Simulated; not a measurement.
Consider a (111) superlattice of 10 double layers of BeTe and 5 of ZnS (both in the zinc blende type), in-plane lattice that of ZnS; the cell holds Be10Te10Zn5S5. Offsets are the edge of ZnS less that of BeTe. Slopes are along the normal, in the direction from a cation (Be, Zn) to the anion bonded straight above it.

Levels used, each named beside its values: PBE (plane waves to 420 eV, PAW); r2SCAN (plane waves to 500 eV, PAW); HSE06 (plane waves to 420 eV, PAW). Geometries and values that name no level are of the first. No spin–orbit coupling; with elements this heavy it can move edges by tenths of an eV. Its k-point mesh 9×9×1, Fermi–Dirac width 0.01 eV. HSE06 ran on meshes of its own (6×6×2); its edges and gaps are taken over the mesh and over extra points off it, mostly where PBE has its edges.

Q: Predict its period, gap and band alignment.

A: 
- period: 49.04 Å
- in-plane lattice vector: 3.849 Å
- strain of bulk BeTe held on this lattice, in plane and along the normal: -3.89 %, then +1.57 %
- PBE gap of the superlattice over the mesh and listed points off it: 0.24 eV
- slope of the mean potential energy in BeTe: +0.9 MV/cm × e
- slope of the mean potential energy in ZnS: -0.5 MV/cm × e
- r2SCAN gap of the superlattice over the mesh and listed points off it: 0.65 eV
- valence offset, ZnS less BeTe (PBE): -1.37 eV
- conduction offset, ZnS less BeTe (PBE): -0.97 eV
- alignment (PBE): type II (staggered)
- valence offset, ZnS less BeTe (HSE06 edges on the PBE line-up): -1.67 eV
- conduction offset, ZnS less BeTe (HSE06 edges on the PBE line-up): -0.70 eV
- alignment (HSE06 edges on the PBE line-up): type II (staggered)
